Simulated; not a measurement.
**BeTe, response to strain**

Base system: BeTe in the zinc blende structure (space group F-43m, No. 216; a = 5.664 Å). Axes: x, y, z lie along the cube axes.

Strains are applied to the cell and any free atomic positions relax; under biaxial strain the out-of-plane vector relaxes too.

Calculations: DFT with PBE, PAW potentials and a 420 eV plane-wave cutoff, no SOC.

```json
[
 {"biaxial strain, plane normal [001], relaxed out of plane (%)": "0", "band gap (eV)": "2.03"},
 {"biaxial strain, plane normal [001], relaxed out of plane (%)": "0.5", "band gap (eV)": "1.97"},
 {"biaxial strain, plane normal [001], relaxed out of plane (%)": "1", "band gap (eV)": "?"},
 {"biaxial strain, plane normal [001], relaxed out of plane (%)": "1.5", "band gap (eV)": "1.87"},
 {"biaxial strain, plane normal [001], relaxed out of plane (%)": "2", "band gap (eV)": "1.83"},
 {"biaxial strain, plane normal [001], relaxed out of plane (%)": "2.5", "band gap (eV)": "1.78"},
 {"biaxial strain, plane normal [001], relaxed out of plane (%)": "3", "band gap (eV)": "1.74"}
]
```

### Question
Fit E_g = E₀ + Dε (ε in %) to the rows shown and predict the withheld row.

### Answer
Least squares on the printed values gives E₀ = 2.02 eV, D = -96.1 meV per % of strain (largest residual 0.01 eV); this predicts 1.93 eV, and the run gives 1.92 eV, in agreement.

With Te present, leaving out spin-orbit coupling can change the band edges. Whether these cells are dynamically stable was not tested.
